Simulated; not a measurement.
Consider TiC in the rock salt structure (space group Fm-3m, No. 225; a = 4.3327 Å; relaxed with 0.1 eV smearing). Axes: x, y, z lie along the cube axes.

(Cell as relaxed with PBE.)

Levels (PAW, earlier PAW set): PBE (420 eV, spin-orbit coupling left out); r2SCAN (500 eV, spin-orbit coupling left out).

Each level relaxes its own structure.

```csv
base,PBE,r2SCAN
volume per atom,10.17 Å³,10.14 Å³
lattice parameter a,433.3 pm,432.9 pm
band gap,zero,zero
```

The change: the cell is compressed by 2.15 % along z with no lateral relaxation; the atoms relax in the strained cell.

| quantity | PBE | r2SCAN |
|---|---|---|
| stress (xx, yy, zz, yz, xz, xy; compression positive) | (2.7, 2.7, 12.4, 0.0, 0.0, 0.0) GPa | (withheld) |
| shortest interatomic distance | 212.0 pm | (withheld) |
| energy relative to the base (free energy F) | +8.1 meV/atom | (withheld) |

Task: Given the PBE results, estimate those of r2SCAN.

Result: 
- stress (xx, yy, zz, yz, xz, xy; compression positive), r2SCAN: (2.9, 2.9, 12.8, 0.0, 0.0, 0.0) GPa
- shortest interatomic distance, r2SCAN: 211.8 pm
- energy relative to the base (free energy F), r2SCAN: +8.4 meV/atom

PBE's shortest interatomic distance lies 0.2 pm above r2SCAN's (0.1 %). Neither level is exact; r2SCAN is the comparison here, not a measurement.

Whether these cells are dynamically stable was not tested. All final runs are without spin polarisation.
